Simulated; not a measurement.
Given:

End structure of the (10-11) surface of bulk 2H MoTe2 in its 1x1 cell (cut with top plane Mo, bottom plane Mo), outermost plane spacing 0.59 Å in the ideal cut (in the relaxation 2 Mo–Te bonds formed; 2 Mo–Te bonds broke; Te ended outermost):

```
CELL_PARAMETERS angstrom
      3.49649     0.00000     0.00000
     -1.74824    14.02616     0.00000
      0.00000     0.00000    27.50000
ATOMIC_POSITIONS crystal
  Mo 0.62119 0.25894 0.34948
  Te 0.05850 0.13233 0.31072
  Te 0.80157 0.60653 0.32903
  Te 0.20517 0.40490 0.33083
  Te 0.91398 0.83171 0.36076
  Mo 0.34608 0.69536 0.38876
  Mo 0.08443 0.16215 0.40911
  Te 0.50794 0.01464 0.41892
  Te 0.26728 0.53619 0.44431
  Te 0.64993 0.29255 0.44763
  Te 0.39220 0.78578 0.47415
  Mo 0.82155 0.64439 0.49740
  Mo 0.56193 0.12258 0.50260
  Te 0.99129 0.98119 0.52585
  Te 0.73355 0.47442 0.55237
  Te 0.11620 0.23078 0.55569
  Te 0.87554 0.75233 0.58108
  Mo 0.29905 0.60481 0.59089
  Mo 0.03740 0.07161 0.61124
  Te 0.46951 0.93526 0.63924
  Te 0.17831 0.36207 0.66917
  Te 0.58191 0.16044 0.67097
  Te 0.32498 0.63464 0.68928
  Mo 0.76229 0.50802 0.65052
```

Set-up: 24 atoms, Mo8Te16, 11.3 Å thick at the start; mesh 7x2x1; 0.025 eV smearing; dipole correction on; all atoms relaxed; held to the part of the start's symmetry that mesh and held atoms allow; no spin (no spin-polarised run to compare, though such a face may carry moments), no spin-orbit, no U. The slab shows no gap on its mesh.

Task: Predict the work function of the top face from PBE with D3(BJ) dispersion.

Result: 4.52 eV

Task: What surface energy (mean of both faces) does PBE with D3(BJ) dispersion give?

Result: 1.01 J/m²

Task: Give the ionisation potential (bulk valence edge below the top vacuum level) at the level PBE with D3(BJ) dispersion.

Result: 4.89 eV
